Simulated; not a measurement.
**V_Si+V_C (4H silicon carbide host)**

Method: PBE, PAW (plane waves to 420 eV). A 3×2×1 supercell of 96 sites was used; the energies come from a 2×2×2 shifted sampling of its zone. Sites at the start: the Si(k) site; C(h) 1.89 Å away. Charged cells carry a point-charge image correction with potential alignment at far atoms. Dielectric constants: PBE linear response of the host. Host gap at this level: 2.23 eV. A cell of this size leaves errors of a few tenths of an eV. PBE underestimates the host's gap, which shifts levels and can delocalise carriers. Spin–orbit coupling is left out. Each state is the lowest found from its start.

Formation energies E_f are given with the Fermi level at the valence-band maximum. Chemical conditions: C-rich (Δμ(C) = 0.00 eV, Δμ(Si) = -0.41 eV; only phases computed here count, gases as isolated molecules at 0 K); Si-rich (Δμ(C) = -0.41 eV, Δμ(Si) = 0.00 eV; only phases computed here count, gases as isolated molecules at 0 K). Reference phases: C: graphite, Si: silicon.

```json
[
 {"charge": "+2†", "moment (μB)": "not spin-polarised", "largest move off a lattice site (Å)": "0.23", "image correction with alignment (eV)": "-0.05", "E_f, C-rich (eV)": "–", "E_f, Si-rich (eV)": "–", "above the lowest spin state (eV)": "0.00"},
 {"charge": "+2†", "moment (μB)": "0.0", "largest move off a lattice site (Å)": "0.23", "image correction with alignment (eV)": "-0.04", "E_f, C-rich (eV)": "–", "E_f, Si-rich (eV)": "–", "above the lowest spin state (eV)": "0.00"},
 {"charge": "+1", "moment (μB)": "1.0", "largest move off a lattice site (Å)": "0.21", "image correction with alignment (eV)": "-0.16", "E_f, C-rich (eV)": "7.04", "E_f, Si-rich (eV)": "7.04", "above the lowest spin state (eV)": "0.00"},
 {"charge": "+1", "moment (μB)": "1.0", "largest move off a lattice site (Å)": "0.21", "image correction with alignment (eV)": "-0.16", "E_f, C-rich (eV)": "7.04", "E_f, Si-rich (eV)": "7.04", "above the lowest spin state (eV)": "0.00"},
 {"charge": "0†", "moment (μB)": "2.0", "largest move off a lattice site (Å)": "0.15", "image correction with alignment (eV)": "0.03", "E_f, C-rich (eV)": "7.47", "E_f, Si-rich (eV)": "7.47", "above the lowest spin state (eV)": "0.00"},
 {"charge": "0", "moment (μB)": "not spin-polarised", "largest move off a lattice site (Å)": "0.19", "image correction with alignment (eV)": "0.02", "E_f, C-rich (eV)": "7.63", "E_f, Si-rich (eV)": "7.63", "above the lowest spin state (eV)": "0.15"},
 {"charge": "−1", "moment (μB)": "1.0", "largest move off a lattice site (Å)": "0.17", "image correction with alignment (eV)": "0.55", "E_f, C-rich (eV)": "8.75", "E_f, Si-rich (eV)": "8.75", "above the lowest spin state (eV)": "0.00"},
 {"charge": "−1", "moment (μB)": "1.0", "largest move off a lattice site (Å)": "0.17", "image correction with alignment (eV)": "0.55", "E_f, C-rich (eV)": "8.75", "E_f, Si-rich (eV)": "8.75", "above the lowest spin state (eV)": "0.00"},
 {"charge": "−2", "moment (μB)": "not spin-polarised", "largest move off a lattice site (Å)": "0.14", "image correction with alignment (eV)": "1.41", "E_f, C-rich (eV)": "10.66", "E_f, Si-rich (eV)": "10.66", "above the lowest spin state (eV)": "0.00"},
 {"charge": "−2", "moment (μB)": "0.0", "largest move off a lattice site (Å)": "0.14", "image correction with alignment (eV)": "1.41", "E_f, C-rich (eV)": "10.66", "E_f, Si-rich (eV)": "10.66", "above the lowest spin state (eV)": "0.00"}
]
```

† Not settled in this cell, so no level is given: charge +2: level within 0.1 eV of a band edge or past it; charge 0: a dipole correction that the other charges lack.

Starting moments that weren't kept: charge +2 began with 2 μB and ended with 0.0; charge +1 began with 3 μB and ended with 1.0; charge −1 began with 3 μB and ended with 1.0; charge −2 began with 2 μB and ended with 0.0.

Transition levels above the valence-band maximum: ε(−1/−2) = 1.91 eV. With a charge missing or unsettled, these needn't be thermodynamic levels.

Flagged in the runs: a host whose relaxation on this sampling wasn't shown to rest.

All states together cost about 4 core-hours (a rough figure).
